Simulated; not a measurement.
**Effect of biaxial strain −1.26 %, plane normal [001], relaxed out of plane on TaS2**

Consider TaS$_{2}$ in the CdI2 type structure (space group P-3m1, No. 164; a = 3.369 Å, c = 5.948 Å; layered, stacked along the Cartesian z axis; relaxed with 0.1 eV smearing). Axes: x lies along a and z along c of the hexagonal cell.

Now apply this change: biaxial strain −1.26 %, plane normal [001], relaxed out of plane (Cartesian); in-plane vectors clamped, the third vector and the atoms free.

The values are results of r2SCAN+rVV10, PAW, 500 eV (scalar-relativistic without spin-orbit coupling), not measurements. k-mesh 20×20×10 (Γ-centred); smearing 0.1 eV (Fermi–Dirac).

| quantity | base | changed | shift |
|---|---|---|---|
| volume per atom | 19.48 Å³ | 19.12 Å³ | -0.368 Å³ |
| space group | P-3m1 (No. 164) | P-3m1 (No. 164) | – |
| shortest interatomic distance | 2.467 Å | 2.459 Å | -0.008 Å |
| band gap | zero | zero | – |
| out-of-plane strain | – | +0.63 % | – |
| mean in-plane stress (compression positive) | – | +2.8 GPa | – |

Final structure (turned so that z lies along the plane normal):

```
CELL_PARAMETERS angstrom
      3.32617     0.00000     0.00000
      1.66309     2.88055     0.00000
      0.00000     0.00000     5.98544
ATOMIC_POSITIONS crystal
  Ta 0.00000 0.00000 0.00000
  S  0.33333 0.33333 0.25666
  S  0.66667 0.66667 0.74334
```

Whether these cells are dynamically stable was not tested. The final runs are not spin-polarised. An odd electron count without spin: TaS2.
